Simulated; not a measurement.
Start of a relaxation of Ti(N,O) alloy cell Ti2NO (rock salt start), prepared with a machine-learned potential:

```yaml
crystal:
  lattice:
    - [0.00000, 4.27236, 4.27236]
    - [4.27450, -0.00215, 4.27450]
    - [4.27236, 4.27236, 0.00000]
  atoms:
    - { symbol: Ti, position: [0.99392, 0.01825, 0.99392] }
    - { symbol: Ti, position: [0.99392, 0.01825, 0.49392] }
    - { symbol: Ti, position: [0.00608, 0.48175, 0.00608] }
    - { symbol: Ti, position: [0.00608, 0.48175, 0.50608] }
    - { symbol: Ti, position: [0.49392, 0.01825, 0.99392] }
    - { symbol: Ti, position: [0.49392, 0.01825, 0.49392] }
    - { symbol: Ti, position: [0.50608, 0.48175, 0.00608] }
    - { symbol: Ti, position: [0.50608, 0.48175, 0.50608] }
    - { symbol: N, position: [0.25000, 0.25000, 0.25000] }
    - { symbol: N, position: [0.25000, 0.25000, 0.75000] }
    - { symbol: O, position: [0.25000, 0.75000, 0.25000] }
    - { symbol: O, position: [0.25000, 0.75000, 0.75000] }
    - { symbol: N, position: [0.75000, 0.25000, 0.25000] }
    - { symbol: N, position: [0.75000, 0.25000, 0.75000] }
    - { symbol: O, position: [0.75000, 0.75000, 0.25000] }
    - { symbol: O, position: [0.75000, 0.75000, 0.75000] }
```

The numbers are results of PBE (plane waves to 420 eV, PAW), not measurements. Spin–orbit coupling is left out; the runs are not spin-polarised. Its k-point mesh 5×5×5, Fermi–Dirac width 0.05 eV.

Held fixed: nothing of the cell; free forces relaxed under 0.03 eV/Å.

What does it relax into, and how much energy is released?

The energy falls by 0.230 eV, and the end has space group R-3m, which the start had and the run cannot lower.

```yaml
crystal:
  lattice:
    - [0.00000, 4.27443, 4.27443]
    - [4.29325, -0.01882, 4.29325]
    - [4.27443, 4.27443, 0.00000]
  atoms:
    - { symbol: Ti, position: [0.99061, 0.02818, 0.99061] }
    - { symbol: Ti, position: [0.99061, 0.02818, 0.49061] }
    - { symbol: Ti, position: [0.00939, 0.47182, 0.00939] }
    - { symbol: Ti, position: [0.00939, 0.47182, 0.50939] }
    - { symbol: Ti, position: [0.49061, 0.02818, 0.99061] }
    - { symbol: Ti, position: [0.49061, 0.02818, 0.49061] }
    - { symbol: Ti, position: [0.50939, 0.47182, 0.00939] }
    - { symbol: Ti, position: [0.50939, 0.47182, 0.50939] }
    - { symbol: N, position: [0.25000, 0.25000, 0.25000] }
    - { symbol: N, position: [0.25000, 0.25000, 0.75000] }
    - { symbol: O, position: [0.25000, 0.75000, 0.25000] }
    - { symbol: O, position: [0.25000, 0.75000, 0.75000] }
    - { symbol: N, position: [0.75000, 0.25000, 0.25000] }
    - { symbol: N, position: [0.75000, 0.25000, 0.75000] }
    - { symbol: O, position: [0.75000, 0.75000, 0.25000] }
    - { symbol: O, position: [0.75000, 0.75000, 0.75000] }
```
